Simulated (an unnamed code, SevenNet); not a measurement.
For ZnCl2 (I-42d, No. 122), the machine-learned potential SevenNet-l3i5 (trained on PBE and PBE+U data) gives:

lattice parameter a: 6.099 Å
lattice parameter c: 9.739 Å

Task: What does LDA in the unnamed code (PAW) give for the same quantities?

Result: 
- lattice constant a: 5.160 Å (decreases by 15 %)
- lattice parameter c: 10.126 Å (goes up by 4.0 %)

Changes are worked out from the printed values.

Unless a cell is named, each level is at its own relaxed cell (SevenNet-l3i5 30.19, LDA 22.47 Å³/atom).

The unnamed code's density-functional and Hartree–Fock values are scalar-relativistic unless marked +SOC, with PAW data made under PBE.

The unnamed code is an electronic-structure program.
